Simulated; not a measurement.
Functionals compared on the (111) surface of theta Al2O3 (a metastable polymorph) in its 1x1 cell (cut with top plane 3 O, bottom plane 3 O), outermost plane spacing 0.05 Å in the ideal cut, in the program (plane waves, PAW). The structure was relaxed with PBE; the other rows are single points on it, each with its references at the same level. Cutoff 420 eV (500 eV for r2SCAN). HSE06 used the coarser mesh 3x3x1.

Set-up: 50 atoms, Al20O30, 11.2 Å thick at the start; mesh 4x4x1; 0.025 eV smearing; dipole correction on; all atoms relaxed; held to the start's symmetry, so lower structures may exist; no spin, no spin-orbit, no U. These notes are the PBE run's.

A dash marks a value that is undefined for that row or was read on another mesh.

```tsv
functional	surface energy (J/m²)	ionisation potential from the bulk valence band edge, not the slab's own highest level (eV)	gap of the slab on its k-mesh (eV)	highest filled level below the top vacuum level (eV)	rough cost of the single point
PBE	1.66	7.51	2.77	6.39	–
LDA	2.08	7.84	2.70	6.74	about 2.7 core-minutes (a rough figure)
PBEsol	1.87	7.54	2.74	6.46	around 3 core-minutes (rough)
RPBE	1.45	7.37	2.86	6.24	around 2.9 core-minutes (rough)
r2SCAN	1.99	7.90	3.41	6.70	roughly 6 core-minutes
HSE06	1.86	8.71	–	–	roughly 70 core-minutes
```

The program is a code for electronic structure.
